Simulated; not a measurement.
Step 3 of the relaxation of Zn interstitial in wurtzite AlN, charge +1: positions (Å) and forces (eV/Å). Computed with PBE, PAW (plane waves to 420 eV). 2×2×2 shifted k-points, spin-polarised from a moment of 1 μB. The relaxation began from the geometry relaxed at the charge before, with small random moves. Other starts of this defect can end lower.

```
97
Lattice="9.3908 0.0000 0.0000 0.0000 10.8435 0.0000 0.0000 0.0000 10.0363" Properties=species:S:1:pos:R:3:forces:R:3 pbc="T T T"
Al     0.0090     1.8398     5.0242   -0.0164   -0.0454    0.0098
Al    -0.0064     3.6539     2.5389    0.0369    0.4774   -0.1001
Al     1.6899     0.9717     2.6245    0.0449    0.0610    0.2500
Al     1.5766     4.5291     5.0151   -0.0395    0.0353   -0.0255
N     -0.0023     1.8591     2.0285    0.0642   -1.1608   -0.6352
N     -0.0035     3.6411     4.4369    0.0470   -0.0581   -0.0491
N      1.5868     0.9089     4.4787   -0.0444    0.1243   -0.0590
N      1.5615     4.5098     1.8976    0.0325   -0.0744    0.0114
Al     0.0061     1.8349     9.8868   -0.1495    0.7073   -0.8547
Al    -0.0028     3.6354     7.4888   -0.0229   -0.0019    0.0254
Al     1.5960     0.9258     7.4515   -0.1694   -0.0738   -0.3058
Al     1.5697     4.5117    10.0190   -0.0569    0.0949    0.0502
N     -0.0015     1.8236     6.9181    0.0676   -0.0651    0.0877
N     -0.0038     3.6311     9.4077    0.0423    0.0641    0.0909
N      1.6546     0.9482     9.3251   -0.6783   -0.2866    0.5377
N      1.5731     4.5183     6.9209    0.0268    0.0174    0.0058
Al    -0.0050     7.1844     5.0126    0.0444   -0.0927    0.1306
Al    -0.0058     8.9011     2.6219    0.1693   -0.3188    0.2447
Al     1.5812     6.3109     2.4913    0.0479   -0.0531    0.0017
Al     1.5775     9.9273     5.0200    0.0489   -0.0402    0.0318
N      0.0110     7.1897     1.8862   -0.2262    0.2329    0.0039
N     -0.0066     9.0082     4.4857   -0.0162    0.1380   -0.2673
N      1.5713     6.3282     4.3988    0.0017   -0.0334    0.0204
N      1.6020     9.9134     2.0136   -0.8810    0.5579   -0.5275
Al    -0.0034     7.1885     9.9856   -0.0097   -0.3019    0.3059
Al    -0.0047     8.9956     7.4485   -0.0133    0.1042   -0.5888
Al     1.5691     6.3202     7.5221    0.0443   -0.0297   -0.1014
Al     1.5655     9.9098     9.8797    0.6299   -0.1907   -0.6411
N     -0.0014     7.1836     6.8952   -0.0306    0.0333    0.1851
N     -0.0143     8.9132     9.2971    0.0438    0.8941    0.9687
N      1.5756     6.3104     9.4320   -0.0326    0.0469   -0.0327
N      1.5673     9.9363     6.9158    0.0186    0.0515    0.1592
Al     3.1614     1.8366     5.0163    0.0358   -0.0249    0.0108
Al     3.1399     3.6312     2.4876   -0.0107    0.1905    0.0921
Al     4.6962     0.9030     2.4846    0.0130   -0.1027    0.1222
Al     4.6913     4.5284     5.0079    0.0118    0.0593   -0.0020
N      3.1613     1.8254     1.8898   -0.1827    0.0379   -0.0345
N      3.1301     3.6277     4.4001    0.0173   -0.0937   -0.0547
N      4.6913     0.8991     4.3933    0.0784    0.0684   -0.0186
N      4.6927     4.5405     1.8986   -0.0135   -0.1283   -0.0390
Al     3.1430     1.8406     9.9988    0.3039   -0.1323    0.1448
Al     3.1372     3.6222     7.5189    0.0262    0.1578   -0.0908
Al     4.6912     0.9135     7.5256    0.0485    0.0039   -0.0392
Al     4.6927     4.5421    10.0249    0.0422    0.0611   -0.0396
N      3.1601     1.8352     6.8930   -0.0667   -0.1008    0.2605
N      3.1393     3.6353     9.4301   -0.0224   -0.0620   -0.0121
N      4.6916     0.9049     9.4391   -0.0116    0.0802   -0.0064
N      4.6916     4.5348     6.9170    0.0039   -0.0783    0.0459
Al     3.1338     7.2227     5.0163   -0.0467    0.0179   -0.0015
Al     3.1691     9.0188     2.5245    0.0953   -0.2321    0.0917
Al     4.6923     6.3330     2.5008   -0.0454   -0.0300    0.0016
Al     4.6920     9.9497     5.0262   -0.0748   -0.0020   -0.0467
N      3.1287     7.2347     1.8980    0.0506    0.0258    0.0199
N      3.1428     9.0314     4.4329   -0.0503    0.0286   -0.1250
N      4.6914     6.3302     4.4107    0.0305   -0.0056   -0.0369
N      4.6966     9.9384     1.8999    0.1126    0.0256    0.0185
Al     3.1279     7.2325    10.0201    0.0337   -0.1023    0.0308
Al     3.1383     9.0362     7.5014   -0.0417   -0.0858   -0.0871
Al     4.6925     6.3302     7.5238   -0.0093    0.0168   -0.0573
Al     4.6913     9.9450    10.0205    0.0024    0.0154    0.0012
N      3.1290     7.2310     6.9234   -0.0233   -0.0171    0.0367
N      3.1381     9.0345     9.4152    0.0306   -0.0707    0.0426
N      4.6932     6.3425     9.4328   -0.0007   -0.0144   -0.0021
N      4.6911     9.9526     6.9271    0.0289    0.0531    0.0205
Al     6.2263     1.8348     5.0182   -0.0078    0.0187    0.0056
Al     6.2455     3.6364     2.4899    0.0340    0.1406    0.1199
Al     7.7101     0.9607     2.6255   -0.0984    0.2957    0.4624
Al     7.8072     4.5267     5.0129    0.0243    0.0250    0.0034
N      6.2416     1.8251     1.9074    0.0339   -0.0127   -0.2037
N      6.2518     3.6266     4.4005   -0.0174   -0.0623   -0.0193
N      7.8203     0.9268     4.4887   -0.1911   -0.1915   -0.2382
N      7.8214     4.5163     1.9020    0.0004   -0.0536   -0.0149
Al     6.2361     1.8315    10.0154   -0.1239    0.0837   -0.0753
Al     6.2486     3.6227     7.5163   -0.0260    0.0905   -0.0159
Al     7.7910     0.9259     7.4444    0.1555   -0.0555   -0.3575
Al     7.8142     4.5116    10.0238    0.0161    0.0258    0.0015
N      6.2254     1.8314     6.8979    0.0110   -0.0362    0.1016
N      6.2459     3.6329     9.4291   -0.0273   -0.1024    0.0887
N      7.7311     0.9644     9.3053    0.6684   -0.4031    0.9306
N      7.8120     4.5190     6.9192   -0.0135    0.0202   -0.0012
Al     6.2525     7.2217     5.0154   -0.0021   -0.0761    0.0721
Al     6.2302     9.0119     2.5408   -0.2812   -0.0882   -0.1979
Al     7.8116     6.3221     2.4902    0.0069   -0.1883   -0.0114
Al     7.8023     9.9322     5.0146    0.0939    0.0292    0.1978
N      6.2539     7.2317     1.9018    0.1044    0.1308   -0.0033
N      6.2407     9.0284     4.4373    0.1106    0.1142   -0.1338
N      7.8134     6.3271     4.3992   -0.0054    0.0016   -0.0213
N      7.7946     9.9195     2.0025    0.5642    0.3551   -0.3383
Al     6.2589     7.2336    10.0215   -0.0546   -0.1054    0.0011
Al     6.2483     9.0351     7.4979    0.0185   -0.0504   -0.0589
Al     7.8155     6.3210     7.5222   -0.0125   -0.0632   -0.0968
Al     7.8017     9.9300     9.8834   -0.4618   -0.2655   -0.7515
N      6.2560     7.2289     6.9248    0.0288    0.0151   -0.0211
N      6.2454     9.0340     9.4109   -0.0905   -0.0321    0.1035
N      7.8079     6.3062     9.4322    0.0606    0.1083    0.0105
N      7.8175     9.9367     6.9133   -0.0473    0.0333    0.0912
Zn    -0.0016     0.0153     1.1926    0.1394   -0.0748    1.1914
```

The cell's energy here lies 0.28 eV above the relaxed end, reached after 8 steps.
